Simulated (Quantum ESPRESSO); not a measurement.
# σyy against uniaxial strain in fluorite-structure AuAl2 (space group 225): C12 (Quantum ESPRESSO, PBE)

```
CELL_PARAMETERS angstrom
      0.00000     3.02951     3.02951
      2.98407     0.00000     3.02951
      2.98407     3.02951     0.00000
ATOMIC_POSITIONS crystal
  Al 0.25000 0.25000 0.25000
  Al 0.75000 0.75000 0.75000
  Au 0.00000 0.00000 0.00000
```

Computed with PBE, GBRV 1.5 ultrasoft (PBE) pseudopotentials (plane waves; Quantum ESPRESSO 7.5). Settings: ecutwfc = 52 Ry; ecutrho = 416 Ry; occupations = smearing; smearing = fermi-dirac; degauss = 0.0036749 Ry; potentials = {Al: al_pbe_v1.uspp.F.UPF, Au: au_pbe_v1.uspp.F.UPF}; K_POINTS = automatic 18 18 18 0 0 0; conv_thr = 1e-10 Ry. The cell above is the first row's. The rows stretch one cube axis (x) by the strain ε and hold the other two. Stress is positive in tension. In all rows fractional positions and the k mesh are held.

| ε (%) | σyy (GPa) |
|---|---|
| -1.5 | -1.38 |
| -1.0 | -0.91 |
| -0.5 | -0.45 |
| 0.0 | 0.00 |
| 0.5 | 0.43 |
| 1.0 | 0.85 |
| 1.5 | 1.26 |
| 2.0 | ? |

Taking a parabola for σyy over the 7 complete rows: Least squares gives σyy = -0.003 + 0.8800·ε - 0.0257·ε². Residuals (row less fit): 0.001, -0.001, -0.001, 0.003, -0.001, -0.001, 0.001; standard error 0.002 (degrees of freedom: 4). The slope at ε = 0, 0.8800 GPa per cent, gives C12 ≈ 100 × 0.8800 = 88 GPa, for the static lattice.

Predict the withheld σyy at ε = 2.0 from the fit, and compare with the calculation.

σyy = -0.003 + 0.8800 × 2.0 - 0.0257 × 2.0² = 1.654 GPa. The calculation gives 1.65 GPa, which the fit meets to the printed digits. The row lies outside the fitted rows, so this is an extrapolation.

Carrying the step between the two nearest rows on in a straight line would have given 1.67, off by 0.02; series whose last step already gives the withheld value aren't shown. The reference cell has the volume at which an earlier scan in this program and functional put its minimum by a fit. The runs keep the symmetry of the cell, so they don't test it for distortions. The unstrained cell stands at a pressure of 0.00 GPa, and the constants belong to that pressure. By symmetry this strain leaves no force on the atoms; the largest in the rows is 0.000 eV/Å. Spin-orbit coupling is off. Without a gap such slopes are sensitive to mesh and smearing. Cutoffs and mesh are single choices, not tested for convergence of this quantity. Series with a scatter that would blur these digits, or in which a gap closes, are not shown. Strain series were run only where this level's volume lies within 10 % of a first guess from the measured size.
